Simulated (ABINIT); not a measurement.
**ABINIT run on SrP2Ru2 (I4/mmm, 5 atoms in the cell): self-consistent single point**

Computed with PBEsol, norm-conserving pseudopotentials (PseudoDojo nc-sr-04 PBEsol standard) (plane waves; ABINIT).

The input file:

```
# Sr(PRu)2, PseudoDojo nc-sr-04 PBEsol standard
pp_dirpath "./"
pseudos "Sr.upf, P.upf, Ru.upf"
acell 3*1.0
rprim
        -3.8083461617    3.8083461617   10.7568313274
         3.8083461617   -3.8083461617   10.7568313274
         3.8083461617    3.8083461617  -10.7568313274
natom 5
ntypat 3
znucl 38 15 44
typat 1 2 2 3 3
xcart
         0.0000000000    0.0000000000    0.0000000000
         0.0000000000   -0.0000000000   14.0002311093
         0.0000000000   -0.0000000000    7.5134315456
         3.8083461617    0.0000000000    5.3784156637
         0.0000000000    3.8083461617    5.3784156637
ecut 42 Ha
occopt 7
tsmear 0.1 eV
nband 34
kptopt 1
ngkpt 7 7 7
nshiftk 1
shiftk 0 0 0
nstep 50
tolvrs 1.0e-10
prtwf 0
prtden 0
prtvol 1
```

The program printed (abridged):

```
 Symmetries : space group I4/m m m (#139); Bravais tI (body-center tetrag.)

 -outvars: echo values of preprocessed input variables --------
            acell      1.0000000000E+00  1.0000000000E+00  1.0000000000E+00 Bohr
             ecut      4.20000000E+01 Hartree
              ixc     -116133
         kptrlatt        7    0    0      0    7    0      0    0    7
          kptrlen      5.33168463E+01
            natom           5
            nband          34
            ngfft          72      72      72
             nkpt          40
            nstep          50
             nsym          16
           ntypat           3
           occopt           7
            rprim     -3.8083461617E+00  3.8083461617E+00  1.0756831327E+01
                       3.8083461617E+00 -3.8083461617E+00  1.0756831327E+01
                       3.8083461617E+00  3.8083461617E+00 -1.0756831327E+01
          spgroup         139
           tolvrs      1.00000000E-10
           tsmear      3.67493254E-03 Hartree
            typat      1  2  2  3  3
             xred      0.0000000000E+00  0.0000000000E+00  0.0000000000E+00
                       6.5076000000E-01  6.5076000000E-01  0.0000000000E+00
                       3.4924000000E-01  3.4924000000E-01  0.0000000000E+00
                       2.5000000000E-01  7.5000000000E-01  5.0000000000E-01
                       7.5000000000E-01  2.5000000000E-01  5.0000000000E-01
            znucl       38.00000   15.00000   44.00000

== DATASET  1 ==================================================================

 Real(R)+Recip(G) space primitive vectors, cartesian coordinates (Bohr,Bohr^-1):
 R(1)= -3.8083462  3.8083462 10.7568313  G(1)=  0.0000000  0.1312906  0.0464821
 R(2)=  3.8083462 -3.8083462 10.7568313  G(2)=  0.1312906  0.0000000  0.0464821
 R(3)=  3.8083462  3.8083462-10.7568313  G(3)=  0.1312906  0.1312906  0.0000000
 Unit cell volume ucvol=  6.2404683E+02 bohr^3
 Angles (23,13,12)=  1.43088079E+02  1.43088079E+02  5.31931428E+01 degrees

 getcut: wavevector=  0.0000  0.0000  0.0000  ngfft=  72  72  72
         ecut(hartree)=     42.000   => boxcut(ratio)=   2.05179

12 -116133 2 -1 1834                          pspcod,pspxc,lmax,lloc,mmax
     nproj     2     2     2

12 -116133 2 -1 1298                          pspcod,pspxc,lmax,lloc,mmax
     nproj     2     2     2

12 -116133 2 -1 1584                          pspcod,pspxc,lmax,lloc,mmax
     nproj     2     2     2

   3.51398869E+03                                ecore*ucvol(ha*bohr**3)

_setup2: Arith. and geom. avg. npw (full set) are    8112.055    8112.046

--- !BeginCycle
solver: {iscf: 7, nstep: 50, nline: 4, wfoptalg: 0, }
tolerances: {tolvrs: 1.00E-10, }
...

     iter   Etot(hartree)      deltaE(h)  residm     vres2
 ETOT  1  -249.76224414353    -2.498E+02 9.676E-02 3.826E+03
 ETOT  2  -248.82306561912     9.392E-01 5.654E-02 3.258E+04
 ETOT  3  -250.23129998739    -1.408E+00 1.382E-02 1.090E+03
 ETOT  4  -250.26538947860    -3.409E-02 1.016E-02 3.227E+01
 ETOT  5  -250.26622659269    -8.371E-04 2.414E-03 1.746E+00
 ETOT  6  -250.26628479872    -5.821E-05 2.480E-03 2.519E-01
 ETOT  7  -250.26629007744    -5.279E-06 1.783E-03 2.523E-03
 ETOT  8  -250.26629021443    -1.370E-07 1.191E-03 6.781E-04
 ETOT  9  -250.26629023029    -1.586E-08 1.389E-03 5.645E-05
 ETOT 10  -250.26629023161    -1.322E-09 1.185E-03 8.160E-08
 ETOT 11  -250.26629023163    -1.654E-11 8.805E-04 1.572E-09
 ETOT 12  -250.26629023161     1.606E-11 8.765E-04 9.082E-11

 At SCF step   12       vres2   =  9.08E-11 < tolvrs=  1.00E-10 =>converged.

 Cartesian components of stress tensor (hartree/bohr^3)
  sigma(1 1)=  8.00299714E-05  sigma(3 2)=  0.00000000E+00
  sigma(2 2)=  8.00299714E-05  sigma(3 1)=  0.00000000E+00
  sigma(3 3)=  9.18209452E-05  sigma(2 1)=  0.00000000E+00

 ----iterations are completed or convergence reached----

 reduced coordinates (array xred) for    5 atoms
       0.000000000000      0.000000000000      0.000000000000
       0.650760000001      0.650760000001      0.000000000000
       0.349239999999      0.349239999999      0.000000000000
       0.250000000000      0.750000000000      0.500000000000
       0.750000000000      0.250000000000      0.500000000000
 cartesian forces (eV/Angstrom) at end:
    1     -0.00000000000000     0.00000000000000    -0.00000000000000
    2     -0.00000000000000     0.00000000000000    -0.09925841321492
    3     -0.00000000000000    -0.00000000000000     0.09925841321492
    4      0.00000000000000     0.00000000000000    -0.00000000000000
    5      0.00000000000000     0.00000000000000     0.00000000000000
 frms,max,avg= 3.6244048E-02 9.9258413E-02   0.000E+00  0.000E+00  0.000E+00 e/A
 length scales=  1.000000000000  1.000000000000  1.000000000000 bohr
              =  0.529177208590  0.529177208590  0.529177208590 angstroms
 Fermi (or HOMO) energy (hartree) =   0.38177   Average Vxc (hartree)=  -0.41802
 Eigenvalues (hartree) for nkpt=  40  k points:
 kpt#   1, nband= 34, wtk=  0.00292, kpt=  0.0000  0.0000  0.0000 (reduced coord)
  -2.28268   -2.28046   -1.19144   -1.19144   -1.18029   -1.18029   -1.17810   -1.17524
  -0.91821   -0.25839   -0.25708   -0.25708   -0.07313   -0.02131    0.15685    0.19315
   0.19315    0.20413    0.21408    0.25744    0.25744    0.33410    0.35022    0.36411
   0.37800    0.37800    0.41831    0.42915    0.46485    0.50020    0.50020    0.53143
   0.56284    0.56766
      occupation numbers for kpt#   1
   2.00000    2.00000    2.00000    2.00000    2.00000    2.00000    2.00000    2.00000
   2.00000    2.00000    2.00000    2.00000    2.00000    2.00000    2.00000    2.00000
   2.00000    2.00000    2.00000    2.00000    2.00000    2.00000    2.00000    2.00000
   1.85360    1.85360    0.00000    0.00000    0.00000    0.00000    0.00000    0.00000
   0.00000    0.00000
 prteigrs : prtvol=0 or 1, do not print more k-points.

--- !EnergyTerms
comment             : Components of total free energy in Hartree
kinetic             :  7.99611472484884E+01
hartree             :  7.17785123327585E+01
xc                  : -4.65505164767109E+01
Ewald energy        : -1.55957640033300E+02
psp_core            :  5.63096950798458E+00
local_psp           : -2.27473562316036E+02
non_local_psp       :  2.23451087744436E+01
internal            : -2.50265980962372E+02
'-kT*entropy'       : -3.09269240188834E-04
total_energy        : -2.50266290231612E+02
total_energy_eV     : -6.81009209071057E+03
band_energy         : -2.05278107038746E+01
...

-Cartesian components of stress tensor (GPa)         [Pressure= -2.4702E+00 GPa]
- sigma(1 1)=  2.35456265E+00  sigma(3 2)=  0.00000000E+00
- sigma(2 2)=  2.35456265E+00  sigma(3 1)=  0.00000000E+00
- sigma(3 3)=  2.70146502E+00  sigma(2 1)=  0.00000000E+00

 Calculation completed.
```

The run converged in 12 iterations.

The starting cell comes from a database of computed structures (which also holds hypothetical and non-ambient phases and stackings), without a prior relaxation at this level. Spin polarisation is off.

Cost on one core of a shared machine: roughly 8 min.
